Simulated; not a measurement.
## alpha quartz (0 0 1) on rock-salt MgO (1 1 1) (film strained to the substrate, started from cuts of the bulks and a machine-learned relaxation; metallic at this level, with no gap by band count; slabs Mg18O15 and Si5O12, which can lie off the formulas)

A periodic stack without vacuum, alpha quartz (0 0 1) on rock-salt MgO (1 1 1) (film strained to the substrate, started from cuts of the bulks and a machine-learned relaxation; metallic at this level, with no gap by band count; slabs Mg18O15 and Si5O12, which can lie off the formulas): substrate slab Mg18O15, film Si5O12, surface cells [[-1, 2], [-1, -1]] and [[1, 0], [0, 1]], film strained by +3.8 and +3.8 %, outermost planes Mg/Mg and O/O as cut, which need not be the usual terminations and can put a slab off its formula.

The start was prepared with a machine-learned potential, and the result is one local minimum, with the in-plane cell held and forces under 0.04 eV/Å; the film can end far from its bulk form.

All values below come from PBE (plane waves to 420 eV, PAW). The relaxation and the metallic label are from a run without spin polarisation. Spin–orbit coupling is left out; PBE gaps are too small against experiment. Its k-point mesh 5×5×1, Fermi–Dirac width 0.05 eV.

- interface area: 23.5 Å²
- period: 24.18 Å
- heights between the nearest atoms of the two slabs at the two interfaces: 1.07 and 1.07 Å
- Mg–O contacts across the interfaces within 1.22 times the sum of covalent radii: 12, mean 2.11 Å
- Mg–Si contacts across the interfaces within 1.22 times the sum of covalent radii: 2, mean 2.63 Å
- spin-polarised check at this geometry: keeps a moment of 1.9 μB per cell and lies 0.27 eV per cell below the state without spin polarisation, so the geometry was relaxed in a higher state, and forces in the magnetic state exceed 0.04 eV/Å; its gap by band count is close to zero

```xyz
50
Lattice="5.2091 0.0007 0.0909 -2.6042 4.5108 -0.1520 -1.7273 1.3919 24.1284" Properties=species:S:1:pos:R:3 pbc="T T T"
Mg     0.3897     1.7147     0.3956
Mg     3.0827     0.1542     0.5227
Mg    -2.1699     3.2029     0.6359
Mg     1.2766     0.2835     3.0327
Mg     1.2479     3.2514     2.9859
Mg    -1.3378     1.7377     2.9759
Mg    -0.5196     3.3220     5.4030
Mg     2.0890     1.8174     5.4852
Mg    -0.5136     0.3108     5.4734
Mg     0.3081     1.8755     7.9076
Mg     0.3119     4.8824     7.8377
Mg    -2.2994     3.3816     7.8289
Mg    -1.4529     4.9499    10.2555
Mg     1.1131     3.4138    10.3600
Mg    -1.4710     1.9539    10.3256
Mg    -0.6938     3.5379    12.9124
Mg     2.0062     1.9845    12.9541
Mg    -3.2472     5.0008    12.5142
O     -0.4214     3.2147     1.6819
O      2.1543     1.7327     1.8408
O     -0.4720     0.2417     1.7651
O      0.3678     1.7863     4.2300
O      2.9783     0.2773     4.3096
O     -2.2247     3.2981     4.1353
O      1.1975     0.3440     6.7336
O      1.1993     3.3495     6.6594
O     -1.4063     1.8459     6.6510
O     -0.5836     3.4149     9.0812
O      2.0286     1.9093     9.1649
O     -3.1906     4.9045     9.0148
O      0.2410     1.9615    11.5520
O      0.2150     4.9829    11.5452
O     -2.3348     3.4537    11.5506
Si    -0.2249     1.3836    15.1045
Si     2.2315     1.4501    18.8184
Si     1.0117     3.7124    16.9445
O      0.9034     0.6991    14.0872
O      1.9265     2.7739    17.9127
O      1.9472     4.7543    16.1205
O      3.8266     1.8779    14.1014
O     -0.0502     4.6183    17.7907
O      0.2224     2.7159    15.9298
Si    -3.0218     5.9336    20.4204
Si     0.8697     3.7194    22.4153
O     -1.6920     5.5752    19.5484
O      1.9739     3.1127    23.5059
O      1.6984     4.6362    21.3563
O      3.5345     1.8569    19.7175
O     -0.1905     4.5022    23.4373
O     -0.0143     2.6437    21.5688
```
